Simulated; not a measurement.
Starting geometry of a relaxation of a model of amorphous Ti10Al12O38, as a machine-learned potential (CHGNet) left it. It is a model cell: composition and starting density were chosen by hand, and all elements were melted together.

```
CELL_PARAMETERS angstrom
      9.06602     0.00000     0.00000
      0.00000     9.06602     0.00000
      0.00000     0.00000     9.06602
ATOMIC_POSITIONS crystal
  Ti 0.09045 0.35727 0.17518
  Ti 0.00040 0.53002 0.91348
  Ti 0.15966 0.20009 0.52518
  Ti 0.42042 0.79888 0.26757
  Ti 0.68782 0.48426 0.70980
  Ti 0.35906 0.57416 0.59355
  Ti 0.98379 0.75171 0.23023
  Ti 0.57188 0.85380 0.70858
  Ti 0.83792 0.28816 0.40955
  Ti 0.48057 0.13972 0.06857
  Al 0.95572 0.01625 0.71097
  Al 0.99730 0.67451 0.59291
  Al 0.44174 0.49678 0.21818
  Al 0.71658 0.39929 0.11418
  Al 0.18113 0.99481 0.20877
  Al 0.45146 0.24862 0.71981
  Al 0.65607 0.68454 0.03989
  Al 0.84104 0.99029 0.05497
  Al 0.69454 0.11435 0.59760
  Al 0.69163 0.64341 0.41171
  Al 0.14838 0.13656 0.91804
  Al 0.20814 0.81523 0.81101
  O  0.59652 0.80234 0.89189
  O  0.98725 0.56666 0.12498
  O  0.97849 0.96355 0.20028
  O  0.59469 0.81602 0.35214
  O  0.89867 0.70560 0.41709
  O  0.05581 0.32606 0.38256
  O  0.63131 0.67114 0.60717
  O  0.32904 0.30603 0.57255
  O  0.39605 0.98866 0.18925
  O  0.43357 0.58376 0.39794
  O  0.18721 0.79031 0.25491
  O  0.67608 0.55937 0.22415
  O  0.76707 0.94570 0.67031
  O  0.45947 0.67110 0.11237
  O  0.25853 0.44990 0.18845
  O  0.89567 0.56497 0.72552
  O  0.16567 0.58142 0.56574
  O  0.53076 0.33154 0.14437
  O  0.68414 0.16496 0.40835
  O  0.38145 0.19907 0.90093
  O  0.91046 0.16621 0.57342
  O  0.66618 0.08330 0.04606
  O  0.50904 0.05430 0.66073
  O  0.85885 0.30021 0.19400
  O  0.74632 0.45605 0.49249
  O  0.20107 0.05731 0.40281
  O  0.05121 0.84129 0.68352
  O  0.06560 0.34492 0.93749
  O  0.66064 0.27805 0.71218
  O  0.14030 0.11854 0.71736
  O  0.81196 0.79426 0.08741
  O  0.21431 0.94514 0.95472
  O  0.47604 0.47166 0.73983
  O  0.94380 0.05870 0.90508
  O  0.36402 0.76767 0.69000
  O  0.15662 0.63887 0.87994
  O  0.72344 0.50804 0.94524
  O  0.17031 0.17283 0.11959
```

All values below come from PBE, scalar-relativistic without spin-orbit coupling (plane waves to 420 eV, PAW). Sampling: the zone centre alone; Fermi-Dirac width 0.02 eV; no spin polarisation. The cell is held.

Bonds are counted up to Ti-Ti 3.12 Å, Ti-Al 2.89 Å, Ti-O 2.60 Å, Al-Al 2.66 Å, Al-O 2.46 Å, O-O 1.58 Å. Two cations that share two anions don't count as bonded, nor two that share one unless they lie closer than Ti-Ti 3.04 Å, Ti-Al 2.81 Å, Al-Al 2.59 Å.

Question: What does the relaxation do?

Answer: The energy falls by 4 meV/atom in 9 steps, and the largest force component goes from 0.51 to 0.021 eV/Å. Self-consistency was reached. A later point on a denser mesh shows stress components of up to 2.4 GPa. Mean coordination at one set of cut-offs (metal atoms count anions alone where O, N, F or Cl are present): Ti 5.10 to 5.10, Al 4.92 to 4.83, O 2.89 to 2.87.

Question: Which 12 atoms move most, and how (Å, apart from the cell's own change and a common shift)?

Answer: 
```
atom     dx     dy     dz
----  -----  -----  -----
Al15  -0.06   0.08   0.20
O30   -0.04   0.14   0.12
Ti6   -0.08  -0.17  -0.04
O54    0.07  -0.01  -0.17
O48   -0.01   0.07   0.14
Ti3   -0.07   0.10   0.06
O33   -0.02   0.06   0.12
O29    0.13   0.03   0.02
O57    0.02  -0.08  -0.10
Al22   0.03  -0.02  -0.12
O32    0.07  -0.08   0.04
O31   -0.07   0.05   0.07
```
